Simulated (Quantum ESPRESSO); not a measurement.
## Variants of one calculation on Y4Ga12Pt (Im-3m, 17 atoms in the cell)

```yaml
crystal:
  lattice:
    - [4.28712, 4.28712, 4.28712]
    - [-4.28712, 4.28712, 4.28712]
    - [-4.28712, -4.28712, 4.28712]
  atoms:
    - { symbol: Y, position: [0.00000, 0.50000, 0.00000] }
    - { symbol: Y, position: [0.50000, 0.00000, 0.00000] }
    - { symbol: Y, position: [0.00000, 0.00000, 0.50000] }
    - { symbol: Y, position: [0.50000, 0.50000, 0.50000] }
    - { symbol: Ga, position: [0.70203, 0.29797, 0.00000] }
    - { symbol: Ga, position: [0.29797, 0.70203, 0.00000] }
    - { symbol: Ga, position: [0.29797, 0.00000, 0.29797] }
    - { symbol: Ga, position: [0.70203, 0.00000, 0.70203] }
    - { symbol: Ga, position: [0.00000, 0.29797, 0.70203] }
    - { symbol: Ga, position: [0.00000, 0.70203, 0.29797] }
    - { symbol: Ga, position: [0.25000, 0.50000, 0.75000] }
    - { symbol: Ga, position: [0.75000, 0.50000, 0.25000] }
    - { symbol: Ga, position: [0.25000, 0.25000, 0.50000] }
    - { symbol: Ga, position: [0.75000, 0.75000, 0.50000] }
    - { symbol: Ga, position: [0.50000, 0.75000, 0.75000] }
    - { symbol: Ga, position: [0.50000, 0.25000, 0.25000] }
    - { symbol: Pt, position: [0.00000, 0.00000, 0.00000] }
```

Base run A: LDA (PW92), PseudoDojo standard norm-conserving (LDA) pseudopotentials (Quantum ESPRESSO), self-consistent single point.

Its settings: ecutwfc = 85 Ry; occupations = smearing; smearing = gauss; degauss = 0.0036749 Ry; potentials = {Y: Y.upf, Ga: Ga.upf, Pt: Pt.upf}; K_POINTS = automatic 3 3 3 0 0 0; conv_thr = 1e-10 Ry.

The starting cell comes from a database of computed structures (which also holds hypothetical and non-ambient phases and stackings), without a prior relaxation at this level. Spin polarisation is off. In the base run, with a pressure of about -5 GPa the cell is away from its equilibrium volume at this level.

ΔF is the free energy per atom less that of run A. A dash stands where there is no value to compare (another energy zero or no entropy term, no result, no spin, no clean gap, or a mesh too coarse for one). Absolute energies have different zeros for different potentials, functionals, Hubbard and dispersion terms and are not compared across them.

Runs:
- B: degauss: 0.0036749 Ry → 0.002205 Ry
- C: lattice scaled by 0.985; ecutwfc: 85 Ry → 51 Ry
- D: input_dft: default → pz; potentials: PseudoDojo fully relativistic norm-conserving (PBE) [LDA (PZ)]
- E: K_POINTS: automatic 3 3 3 0 0 0 → automatic 2 2 2 0 0 0
- F: conv_thr: 1e-10 Ry → 0.0073 Ry
- G: mixing_beta: default → 0.5; mixing_mode: default → plain
- H: mixing_ndim: default → 2
- I: conv_thr: 1e-10 Ry → 0.0001 Ry

```tsv
run	ΔF (meV/atom)	pressure (GPa)	largest force (eV/Å)	k-points
A	0.00	-4.69	0.039	4
B	0.24	-4.69	0.039	4
C	3572.7	-225.68	0.018	4
D	–	-4.99	0.049	4
E	-55.5	-4.60	0.073	3
F	0.21	-4.50	0.147	4
G	0.00	-4.69	0.039	4
H	0.00	-4.69	0.039	4
I	0.02	-4.79	0.049	4
```

Run C against A: The large rise in free energy and the hugely negative pressure are artefacts of the 51 Ry cutoff, which is far too low for these potentials (Pulay stress). Compression alone would push the pressure up, not down.

Run I against A: The free energy hardly moves (within 1 meV/atom), the pressure hardly changes (-4.69 to -4.79 GPa) and the largest force goes from 0.039 to 0.049 eV/Å.

Run F against A: The free energy stays essentially unchanged (within 1 meV/atom), the pressure goes from -4.69 to -4.50 GPa and the largest force goes from 0.039 to 0.147 eV/Å.

Run E against A: The free energy goes down by 55.5 meV/atom, the pressure hardly changes (-4.69 to -4.60 GPa) and the largest force goes from 0.039 to 0.073 eV/Å. The drop is a sampling error of the coarse k-mesh, not a more stable state. No denser mesh was run, so the 3 3 3 mesh of run A isn't shown to be converged either.
